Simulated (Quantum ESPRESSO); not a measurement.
**A self-consistent single point of VH (Fm-3m, 2 atoms in the cell) with Quantum ESPRESSO**

Method: PBEsol, SSSP 1.1.2 efficiency (PBE) pseudopotentials (plane waves; Quantum ESPRESSO).

Input as run:

```fortran
&CONTROL
  calculation = 'scf'
  prefix = 'run'
  outdir = './out'
  pseudo_dir = './'
  verbosity = 'high'
  tprnfor = .true.
  tstress = .true.
/
&SYSTEM
  ibrav = 0
  nat = 2
  ntyp = 2
  ecutwfc = 55
  ecutrho = 440
  occupations = 'smearing'
  smearing = 'gaussian'
  degauss = 0.0073499
  input_dft = 'pbesol'
/
&ELECTRONS
  conv_thr = 1.0d-9
  mixing_beta = 0.4
/
ATOMIC_SPECIES
V     50.9415  v_pbe_v1.4.uspp.F.UPF
H      1.0080  H.pbe-rrkjus_psl.1.0.0.UPF
ATOMIC_POSITIONS {crystal}
V     0.0000000000    0.0000000000    0.0000000000
H     0.5000000000    0.5000000000    0.5000000000
K_POINTS {automatic}
14 14 14  0 0 0
CELL_PARAMETERS {angstrom}
   0.0000000000     1.9637550000     1.9637550000
   1.9637550000     0.0000000000     1.9637550000
   1.9637550000     1.9637550000     0.0000000000
```

Log, with long lists cut:

```
     Message from routine setup:
     using ibrav=0 with symmetry is DISCOURAGED, use correct ibrav instead
     G-vector sticks info
     --------------------
     sticks:   dense  smooth     PW     G-vecs:    dense   smooth      PW
     Sum         847     421    139                16049     5601    1067

     bravais-lattice index     =            0
     lattice parameter (alat)  =       5.2481  a.u.
     unit-cell volume          =     102.2089 (a.u.)^3
     number of atoms/cell      =            2
     number of atomic types    =            2
     number of electrons       =        14.00
     number of Kohn-Sham states=           11
     kinetic-energy cutoff     =      55.0000  Ry
     charge density cutoff     =     440.0000  Ry
     scf convergence threshold =      1.0E-09
     mixing beta               =       0.4000
     number of iterations used =            8  plain     mixing
     Exchange-correlation= PBESOL
                           (   1   4  10   8   0   0   0)

     crystal axes: (cart. coord. in units of alat)
               a(1) = (   0.000000   0.707107   0.707107 )
               a(2) = (   0.707107   0.000000   0.707107 )
               a(3) = (   0.707107   0.707107   0.000000 )

     reciprocal axes: (cart. coord. in units 2 pi/alat)
               b(1) = ( -0.707107  0.707107  0.707107 )
               b(2) = (  0.707107 -0.707107  0.707107 )
               b(3) = (  0.707107  0.707107 -0.707107 )

     ./v_pbe_v1.4.uspp.F.UPF
     Pseudo is Ultrasoft + core correction, Zval = 13.0
     Using radial grid of  853 points,  6 beta functions with:
     Q(r) pseudized with  8 coefficients,  rinner =    1.100   1.100   1.100
                                                       1.100   1.100

     ./H.pbe-rrkjus_psl.1.0.0.UPF
     Pseudo is Ultrasoft, Zval =  1.0
     Using radial grid of  929 points,  2 beta functions with:
     Q(r) pseudized with 0 coefficients

     atomic species   valence    mass     pseudopotential
     V                13.00    50.94150     V ( 1.00)
     H                 1.00     1.00800     H ( 1.00)

     48 Sym. Ops., with inversion, found

   Cartesian axes

     site n.     atom                  positions (alat units)
         1        V      tau(   1) = (   0.0000000   0.0000000   0.0000000  )
         2        H      tau(   2) = (   0.7071068   0.7071068   0.7071068  )

   Crystallographic axes

     site n.     atom                  positions (cryst. coord.)
         1        V      tau(   1) = (  0.0000000  0.0000000  0.0000000  )
         2        H      tau(   2) = (  0.5000000  0.5000000  0.5000000  )

     number of k points=   104  Gaussian smearing, width (Ry)=  0.0073
                       cart. coord. in units 2pi/alat
        k(    1) = (   0.0000000   0.0000000   0.0000000), wk =   0.0007289
        k(    2) = (   0.0505076   0.0505076  -0.0505076), wk =   0.0058309
        k(    3) = (   0.1010153   0.1010153  -0.1010153), wk =   0.0058309
   [... 101 lines left out ...]

     Dense  grid:    16049 G-vectors     FFT dimensions: (  36,  36,  36)

     Smooth grid:     5601 G-vectors     FFT dimensions: (  25,  25,  25)

     Initial potential from superposition of free atoms

     starting charge      13.9988, renormalised to      14.0000

     negative rho (up, down):  4.760E-04 0.000E+00

     Self-consistent Calculation

     iteration #  1     ecut=    55.00 Ry     beta= 0.40
     Davidson diagonalization with overlap

---- Real-time Memory Report at c_bands before calling an iterative solver
            96 MiB given to the printing process from OS
            29 MiB allocation reported by mallinfo(arena+hblkhd)
------------------
     ethr =  1.00E-02,  avg # of iterations =  2.3

     Threshold (ethr) on eigenvalues was too large:
     Diagonalizing with lowered threshold

     Davidson diagonalization with overlap

---- Real-time Memory Report at c_bands before calling an iterative solver
           110 MiB given to the printing process from OS
            33 MiB allocation reported by mallinfo(arena+hblkhd)
------------------
     ethr =  9.18E-04,  avg # of iterations =  1.0

     negative rho (up, down):  5.621E-04 0.000E+00

     total energy              =    -146.02489665 Ry
     estimated scf accuracy    <       0.14026888 Ry

     iteration #  2     ecut=    55.00 Ry     beta= 0.40
     Davidson diagonalization with overlap

---- Real-time Memory Report at c_bands before calling an iterative solver
           113 MiB given to the printing process from OS
            35 MiB allocation reported by mallinfo(arena+hblkhd)
------------------
     ethr =  1.00E-03,  avg # of iterations =  2.0

     negative rho (up, down):  5.593E-04 0.000E+00

     total energy              =    -146.05970603 Ry
     estimated scf accuracy    <       0.00652749 Ry

     iteration #  3     ecut=    55.00 Ry     beta= 0.40
     Davidson diagonalization with overlap

---- Real-time Memory Report at c_bands before calling an iterative solver
           113 MiB given to the printing process from OS
            36 MiB allocation reported by mallinfo(arena+hblkhd)
------------------
     ethr =  4.66E-05,  avg # of iterations =  2.1

     negative rho (up, down):  5.659E-04 0.000E+00

     total energy              =    -146.06009121 Ry
     estimated scf accuracy    <       0.00100480 Ry

   [... 4 blocks of this kind left out ...]

     iteration #  8     ecut=    55.00 Ry     beta= 0.40
     Davidson diagonalization with overlap

---- Real-time Memory Report at c_bands before calling an iterative solver
           114 MiB given to the printing process from OS
            36 MiB allocation reported by mallinfo(arena+hblkhd)
------------------
     ethr =  2.44E-10,  avg # of iterations =  3.3

     negative rho (up, down):  5.708E-04 0.000E+00

     total energy              =    -146.06019816 Ry
     estimated scf accuracy    <          7.9E-09 Ry

     iteration #  9     ecut=    55.00 Ry     beta= 0.40
     Davidson diagonalization with overlap

---- Real-time Memory Report at c_bands before calling an iterative solver
           114 MiB given to the printing process from OS
            37 MiB allocation reported by mallinfo(arena+hblkhd)
------------------
     ethr =  5.65E-11,  avg # of iterations =  2.0

     negative rho (up, down):  5.708E-04 0.000E+00

     End of self-consistent calculation

          k = 0.0000 0.0000 0.0000 (   725 PWs)   bands (ev):

   -47.8781 -21.3986 -21.3986 -21.3986   5.5623  16.0498  16.0498  16.0498
    17.5472  17.5472  28.8581

     occupation numbers
     1.0000   1.0000   1.0000   1.0000   1.0000   0.8749   0.8749   0.8749
     0.0000   0.0000   0.0000

          k = 0.0505 0.0505-0.0505 (   712 PWs)   bands (ev):

   -47.8720 -21.4338 -21.4028 -21.4028   5.7243  15.9420  16.1093  16.1093
    17.4972  17.4972  28.0813

     occupation numbers
     1.0000   1.0000   1.0000   1.0000   1.0000   0.9963   0.6208   0.6208
     0.0000   0.0000   0.0000

   [... 102 blocks of this kind left out ...]

     the Fermi energy is    16.1311 ev

!    total energy              =    -146.06019816 Ry
     estimated scf accuracy    <          7.3E-10 Ry
     smearing contrib. (-TS)   =      -0.00046238 Ry
     internal energy E=F+TS    =    -146.05973578 Ry

     The total energy is F=E-TS. E is the sum of the following terms:
     one-electron contribution =     -46.91696303 Ry
     hartree contribution      =      29.88065022 Ry
     xc contribution           =     -20.18907850 Ry
     ewald contribution        =    -108.83434447 Ry

     convergence has been achieved in   9 iterations

     negative rho (up, down):  5.708E-04 0.000E+00

     Forces acting on atoms (cartesian axes, Ry/au):

     atom    1 type  1   force =    -0.00000000   -0.00000000    0.00000000
     atom    2 type  2   force =     0.00000000    0.00000000    0.00000000

     Total force =     0.000000     Total SCF correction =     0.000000

     negative rho (up, down):  5.708E-04 0.000E+00
          total   stress  (Ry/bohr**3)                   (kbar)     P=      -45.23
  -0.00030749  -0.00000000  -0.00000000          -45.23       -0.00       -0.00
  -0.00000000  -0.00030749  -0.00000000           -0.00      -45.23       -0.00
  -0.00000000  -0.00000000  -0.00030749           -0.00       -0.00      -45.23

   JOB DONE.
```

The run converged in 9 iterations.

The starting cell comes from a database of computed structures (which also holds hypothetical and non-ambient phases and stackings), without a prior relaxation at this level. Spin polarisation is off. With a pressure of about -5 GPa the cell is away from its equilibrium volume at this level.
